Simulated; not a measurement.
Starting structure for OH on the 1x1 (101) surface of tetragonal HfO2 (a metastable polymorph) (cut with top plane O), one in a 1x1 cell, started at the site 'top O #2'.

Host crystal: tetragonal HfO2, with a band gap (PBE, scalar-relativistic without spin-orbit coupling).

```yaml
crystal:
  lattice:
    - [3.60437, 0.00000, 0.00000]
    - [0.00000, 6.37980, 0.00000]
    - [0.00000, 0.00000, 27.00000]
  atoms:
    - { symbol: O, position: [0.50000, 0.49823, 0.35994] }
    - { symbol: O, position: [0.00000, 0.06249, 0.36635] }
    - { symbol: Hf, position: [0.00000, 0.67743, 0.39515] }
    - { symbol: Hf, position: [0.50000, 0.20103, 0.38953] }
    - { symbol: O, position: [0.50000, 0.82681, 0.41413] }
    - { symbol: O, position: [0.00000, 0.39012, 0.42622] }
    - { symbol: O, position: [0.50000, 0.16626, 0.46739] }
    - { symbol: O, position: [0.00000, 0.72762, 0.47620] }
    - { symbol: Hf, position: [0.00000, 0.35300, 0.50309] }
    - { symbol: Hf, position: [0.50000, 0.87026, 0.49690] }
    - { symbol: O, position: [0.50000, 0.49563, 0.52380] }
    - { symbol: O, position: [0.00000, 0.05699, 0.53261] }
    - { symbol: O, position: [0.50000, 0.83313, 0.57378] }
    - { symbol: O, position: [0.00000, 0.39644, 0.58587] }
    - { symbol: Hf, position: [0.00000, 0.02223, 0.61047] }
    - { symbol: Hf, position: [0.50000, 0.54583, 0.60485] }
    - { symbol: O, position: [0.50000, 0.16076, 0.63365] }
    - { symbol: O, position: [0.00000, 0.72503, 0.64006] }
    - { symbol: O, position: [0.50000, 0.16076, 0.68302] }
    - { symbol: H, position: [0.65259, 0.16076, 0.71265] }
```

Level of theory: PBE (plane waves to 420 eV, PAW).

Slab: 20 atoms, 7.6 Å thick at the start under the adsorbate (thin: gaps and levels are the slab's own); k 6x3x1, smearing 0.01 eV, dipole-corrected; 8 atoms held, the rest relaxed; no symmetry held; spin-polarised, no spin-orbit, no U, no dispersion correction. Held atoms (counted from 1): 1, 2, 3, 4, 5, 6, 7, 8.

Question: Which atoms move most when this structure relaxes, how far, and what energy is gained?

Answer: the energy falls by 5.49 eV. The run ends with a moment of 1.0 μB a cell. At the end it is bonded to Hf. In PBE this state lies 0.05 eV over the lowest of the starts that converged ('over O at depth 1.5 Å'). Moves over a fifth of the largest (Å, atoms counted from 1):

```csv
atom,Δx,Δy,Δz
O19,-0.07,1.64,-0.06
H20,0.23,1.49,-0.41
O17,0.01,-0.31,0.18
```

Path of the relaxation:

```csv
step,E − E_final (eV),largest force component (eV/Å)
1,5.491,9.296
5,1.284,1.142
8,1.023,0.367
12,0.538,0.502
16,0.097,0.550
20,0.007,0.138
23,0.001,0.047
27,0.000,0.022
```
